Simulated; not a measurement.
The reference is ZnCu2GeS4 (space group I-4, No. 82; a = 5.2666 Å, c = 10.4851 Å). Axes: x, y, z lie along a, b, c of the conventional cell.

The values are results of PBEsol/PAW, no spin-orbit coupling, not measurements.

Now apply this change: every lattice vector is stretched by 1.43 %; the atoms relax in the strained cell.

Task: Predict the stress tensor and what it implies for the stiffness.

Result: Stress of the strained cell less that of the base (GPa, compression positive):
```
  -3.29    0.00    0.00
   0.00   -3.29    0.00
   0.00    0.00   -3.31
```

Then B = −ΔP/(ΔV/V₀) with ΔV/V₀ = 0.0435 gives secant stiffness values (nonlinear terms included at this strain): B (at held cell shape, above the free-shape value) ≈ 76 GPa.

As a check, the harmonic strain energy −½ V₀ Δσ:ε is 8.0 meV/atom; the computed energy rise is 8.5 meV/atom.

No phonon test of stability was made. The final runs are not spin-polarised.
